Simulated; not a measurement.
The parent structure is NbN in the rock salt structure (space group Fm-3m, No. 225).

```yaml
crystal:
  lattice:
    - [0.00000, 2.19004, 2.19004]
    - [2.19004, 0.00000, 2.19004]
    - [2.19004, 2.19004, 0.00000]
  atoms:
    - { symbol: N, position: [0.00000, 0.00000, 0.00000] }
    - { symbol: Nb, position: [0.50000, 0.50000, 0.50000] }
```

Cartesian axes are those of the cell as printed.

Level of theory: PBEsol (PAW, without spin-orbit coupling).

Before the change:

```
Item                            Result
-----------------------------  -------
Pressure                       0.0 GPa
Shortest interatomic distance  2.190 Å
```

Modification: strain tensor (xx, yy, zz, yz, xz, xy) = (−2.38, +0.09, +2.65, +0.07, +0.15, +1.02) %, atoms relaxed at fixed cell.

Q: Estimate the effect on the pressure.

A: The pressure (mean of the normal stresses, compression positive) goes from zero to 0.5 GPa.

Q: Estimate the effect on the energy relative to the base.

A: The energy rises by 25 meV/atom.

Without a gap, meshes like the base's 18×18×18 leave anisotropic stresses uncertain by several tenths of a GPa, and small strain energies with them. No phonon test of stability was made. All final runs are without spin polarisation.
